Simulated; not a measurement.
## Effect of tensor shear ε_xz = +0.33 % on GaN

Base system: GaN in the wurtzite structure (space group P6_3mc, No. 186; a = 3.2184 Å, c = 5.2432 Å). Axes: x lies along a and z along c of the hexagonal cell.

Now apply this change: tensor shear ε_xz = +0.33 % (engineering shear γ = 0.0066), atoms relaxed at fixed cell.

Calculations: PBE/PAW, scalar-relativistic without spin-orbit coupling. k-mesh 12×12×6 (Γ-centred); smearing 0.05 eV (Fermi–Dirac).

The shortest interatomic distance is nearly the same (1.967 Å against 1.966 Å) and the energy stays essentially unchanged. The pressure (mean of the normal stresses, compression positive) is still 0.00 GPa and the band gap is nearly the same (1.71 eV against 1.70 eV). The gap character stays direct at Γ and the electron mass goes from 0.14 mₑ along c, 0.16 mₑ across (at Γ) to 0.14 mₑ along z, 0.16 mₑ across (at Γ). The valence-band top at Γ (three highest levels, from the VBM) goes from 0.00, 0.00, -0.04 eV to 0.00, -0.01, -0.05 eV and the stress (xx, yy, zz, yz, xz, xy; compression positive) comes out as (0.00, 0.01, 0.01, 0.00, -0.59, 0.00) GPa.

Final structure:

```
CELL_PARAMETERS angstrom
      3.21837     0.00000     0.01062
     -1.60918     2.78719    -0.00531
      0.01730     0.00000     5.24320
ATOMIC_POSITIONS crystal
  Ga 0.33292 0.66666 0.00014
  Ga 0.66626 0.33334 0.50014
  N  0.33375 0.66668 0.37686
  N  0.66707 0.33332 0.87686
```

The cells carry an imposed strain or load. Masses are band curvatures over ±0.01 Å⁻¹ around the edge. Stability against distortions was not tested. k-point labels follow each cell's own Brillouin zone.
